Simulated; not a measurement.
# WSi2, response to strain

The reference is WSi2 (space group I4/mmm, No. 139; a = 3.2289 Å, c = 7.8697 Å; relaxed with 0.1 eV smearing). Axes: x, y, z lie along a, b, c of the conventional cell.

Strains are applied to the cell and any free atomic positions relax; under biaxial strain the out-of-plane vector relaxes too; under stress the whole cell relaxes.

Method: PBE (PAW, no SOC).

Notes on the quantities. energy relative to the base: free energy F; pressure: mean of the normal stresses, compression positive.

| variant | energy relative to the base | pressure | shortest interatomic distance | space group |
|---|---|---|---|---|
| base | 0 meV/atom | 0.0 GPa | 2.605 Å | I4/mmm (No. 139) |
| biaxial strain −3.80 %, plane normal [001], relaxed out of plane | +67 meV/atom | 14.5 GPa | 2.569 Å | I4/mmm (No. 139) |
| biaxial strain +0.51 %, plane normal [001], relaxed out of plane | +1.1 meV/atom | -1.7 GPa | 2.598 Å | I4/mmm (No. 139) |
| biaxial strain +4.36 %, plane normal [001], relaxed out of plane | +73 meV/atom | -12.0 GPa | 2.557 Å | I4/mmm (No. 139) |
| isotropic strain −5.62 % | +0.322 eV/atom | 55.3 GPa | 2.468 Å | I4/mmm (No. 139) |
| isotropic strain +1.31 % | +14 meV/atom | -7.8 GPa | 2.628 Å | I4/mmm (No. 139) |
| isotropic strain +2.24 % | +39 meV/atom | -12.5 GPa | 2.643 Å | I4/mmm (No. 139) |
| uniaxial strain ε_xx = +2.78 % | +13 meV/atom | -5.3 GPa | 2.598 Å | Immm (No. 71) |
| uniaxial stress, 0.5 GPa tension along z | 0.0 meV/atom | – | 2.607 Å | I4/mmm (No. 139) |
| tensor shear ε_xy = −1.07 % | +3.9 meV/atom | 0.1 GPa | 2.605 Å | Fmmm (No. 69) |

Beyond what the load breaks, stability against distortions was not tested. All final runs are without spin polarisation.
